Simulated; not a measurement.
Base system: ZnO in the wurtzite structure (space group P6_3mc, No. 186; a = 3.235 Å, c = 5.211 Å).

Structures relaxed with DFT with r2SCAN, PAW potentials and a 500 eV plane-wave cutoff, no SOC.

Base:

Simulated powder pattern, Mo Kα, λ = 0.71073 Å (kinematic, ideal powder, no thermal factors, no anomalous dispersion; the 8 strongest lines at most, above 2 %, up to 2θ = 40°):

```
2θ (°)  I/Imax (%)    hkl
------  ----------  -----
14.57           50  (100)
15.68           39  (002)
16.56          100  (101)
21.47           24  (102)
25.38           39  (110)
27.86           39  (103)
29.97           33  (112)
30.46           17  (201)
```

One thing is altered: an isotropic linear strain of −4.77 %, atoms relaxed at fixed cell.

Problem. Where do the lines fall after the change?

Solution. 
Simulated powder pattern, Mo Kα, λ = 0.71073 Å (kinematic, ideal powder, no thermal factors, no anomalous dispersion; the 8 strongest lines at most, above 2 %, up to 2θ = 40°):

| 2θ (°) | I/Imax (%) | hkl |
|---|---|---|
| 15.31 | 49 | (100) |
| 16.47 | 38 | (002) |
| 17.40 | 100 | (101) |
| 22.56 | 24 | (102) |
| 26.68 | 38 | (110) |
| 29.28 | 37 | (103) |
| 31.51 | 32 | (112) |
| 32.02 | 17 | (201) |

The indices refer to the base's conventional cell; one index is shown for lines that coincide.

No phonon test of stability was made.
